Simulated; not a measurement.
Consider N vacancy in WN (P-6m2), neutral cell. All values below come from PBE, PAW (plane waves to 420 eV).

Cell of 54 host sites held at the relaxed PBE lattice; a 2×2×2 k-point mesh shifted by half a step along c; Fermi-Dirac width 0.10 eV, spin-restricted; finite-size errors left in. No zero-point or tunnelling terms. Spin-orbit coupling is left out. The host's phase is taken as given; its stability against other phases was not computed. Forms of the defect that were not tried may lie lower.

Barriers: single points on a 4×4×3 k-point mesh shifted by half a step along c at the bands' geometries (they differ from the bands' own by up to 0.21 eV, and are uncertain by about as much).

The step: one N atom jumps into the vacancy from a nearby N site. Atoms about the jump, Cartesian Å from the middle of the jump, before and after:

```json
[
 {"atom": "N1", "x0": "0.00", "y0": "0.00", "z0": "1.39", "x1": "0.00", "y1": "0.00", "z1": "-1.39"},
 {"atom": "W2", "x0": "-1.42", "y0": "-0.82", "z0": "-0.03", "x1": "-1.42", "y1": "-0.82", "z1": "0.03"},
 {"atom": "W3", "x0": "1.42", "y0": "-0.82", "z0": "-0.03", "x1": "1.42", "y1": "-0.82", "z1": "0.03"},
 {"atom": "W4", "x0": "0.00", "y0": "1.64", "z0": "-0.03", "x1": "0.00", "y1": "1.63", "z1": "0.03"},
 {"atom": "N5", "x0": "-1.42", "y0": "-2.49", "z0": "1.45", "x1": "-1.44", "y1": "-2.47", "z1": "1.45"},
 {"atom": "N6", "x0": "1.44", "y0": "2.47", "z0": "1.45", "x1": "1.42", "y1": "2.48", "z1": "1.45"},
 {"atom": "N7", "x0": "-1.44", "y0": "2.47", "z0": "1.45", "x1": "-1.42", "y1": "2.48", "z1": "1.45"},
 {"atom": "N8", "x0": "1.42", "y0": "-2.49", "z0": "1.45", "x1": "1.44", "y1": "-2.47", "z1": "1.45"},
 {"atom": "N9", "x0": "-1.44", "y0": "-2.47", "z0": "-1.45", "x1": "-1.42", "y1": "-2.49", "z1": "-1.45"},
 {"atom": "N10", "x0": "-2.86", "y0": "0.01", "z0": "1.45", "x1": "-2.86", "y1": "-0.02", "z1": "1.45"},
 {"atom": "N11", "x0": "-2.86", "y0": "-0.02", "z0": "-1.45", "x1": "-2.86", "y1": "0.01", "z1": "-1.45"},
 {"atom": "N12", "x0": "1.44", "y0": "-2.47", "z0": "-1.45", "x1": "1.42", "y1": "-2.49", "z1": "-1.45"},
 {"atom": "N13", "x0": "2.86", "y0": "0.01", "z0": "1.45", "x1": "2.86", "y1": "-0.02", "z1": "1.45"},
 {"atom": "N14", "x0": "2.86", "y0": "-0.02", "z0": "-1.45", "x1": "2.86", "y1": "0.01", "z1": "-1.45"},
 {"atom": "N15", "x0": "1.42", "y0": "2.49", "z0": "-1.45", "x1": "1.44", "y1": "2.47", "z1": "-1.45"},
 {"atom": "N16", "x0": "-1.42", "y0": "2.48", "z0": "-1.45", "x1": "-1.44", "y1": "2.47", "z1": "-1.45"},
 {"atom": "W17", "x0": "-1.43", "y0": "-0.82", "z0": "2.91", "x1": "-1.42", "y1": "-0.82", "z1": "2.88"},
 {"atom": "W18", "x0": "1.43", "y0": "-0.82", "z0": "2.91", "x1": "1.42", "y1": "-0.82", "z1": "2.88"},
 {"atom": "W19", "x0": "0.00", "y0": "1.65", "z0": "2.91", "x1": "0.00", "y1": "1.63", "z1": "2.88"},
 {"atom": "W20", "x0": "-1.42", "y0": "-0.82", "z0": "-2.88", "x1": "-1.43", "y1": "-0.82", "z1": "-2.91"},
 {"atom": "W21", "x0": "1.42", "y0": "-0.82", "z0": "-2.88", "x1": "1.43", "y1": "-0.82", "z1": "-2.91"},
 {"atom": "W22", "x0": "0.00", "y0": "1.63", "z0": "-2.88", "x1": "0.00", "y1": "1.65", "z1": "-2.91"},
 {"atom": "W23", "x0": "0.00", "y0": "-3.30", "z0": "0.00", "x1": "0.00", "y1": "-3.30", "z1": "0.00"},
 {"atom": "W24", "x0": "-2.86", "y0": "1.65", "z0": "0.00", "x1": "-2.86", "y1": "1.65", "z1": "0.00"},
 {"atom": "W25", "x0": "2.86", "y0": "1.65", "z0": "0.00", "x1": "2.86", "y1": "1.65", "z1": "0.00"}
]
```

Q: Predict the transition state.

A: 
```json
[
 {"atom": "N1", "x": "0.00", "y": "0.00", "z": "0.00"},
 {"atom": "W2", "x": "-1.63", "y": "-0.94", "z": "0.00"},
 {"atom": "W3", "x": "1.62", "y": "-0.94", "z": "-0.01"},
 {"atom": "W4", "x": "0.00", "y": "1.88", "z": "-0.01"},
 {"atom": "N5", "x": "-1.43", "y": "-2.48", "z": "1.50"},
 {"atom": "N6", "x": "1.44", "y": "2.48", "z": "1.50"},
 {"atom": "N7", "x": "-1.44", "y": "2.48", "z": "1.50"},
 {"atom": "N8", "x": "1.43", "y": "-2.48", "z": "1.50"},
 {"atom": "N9", "x": "-1.43", "y": "-2.48", "z": "-1.51"},
 {"atom": "N10", "x": "-2.87", "y": "0.01", "z": "1.50"},
 {"atom": "N11", "x": "-2.87", "y": "0.01", "z": "-1.51"},
 {"atom": "N12", "x": "1.42", "y": "-2.48", "z": "-1.51"},
 {"atom": "N13", "x": "2.86", "y": "0.01", "z": "1.50"},
 {"atom": "N14", "x": "2.86", "y": "0.01", "z": "-1.51"},
 {"atom": "N15", "x": "1.44", "y": "2.48", "z": "-1.51"},
 {"atom": "N16", "x": "-1.44", "y": "2.48", "z": "-1.51"},
 {"atom": "W17", "x": "-1.43", "y": "-0.82", "z": "2.90"},
 {"atom": "W18", "x": "1.43", "y": "-0.82", "z": "2.90"},
 {"atom": "W19", "x": "0.00", "y": "1.65", "z": "2.90"},
 {"atom": "W20", "x": "-1.43", "y": "-0.82", "z": "-2.91"},
 {"atom": "W21", "x": "1.43", "y": "-0.82", "z": "-2.91"},
 {"atom": "W22", "x": "0.00", "y": "1.65", "z": "-2.91"},
 {"atom": "W23", "x": "0.00", "y": "-3.37", "z": "0.00"},
 {"atom": "W24", "x": "-2.92", "y": "1.69", "z": "-0.01"},
 {"atom": "W25", "x": "2.92", "y": "1.69", "z": "-0.01"}
]
```
It lies 2.18 eV above the start and 2.18 eV above the end. The saddle point's order was not checked, and it lies on a symmetry element of the cell, where a band can be held.
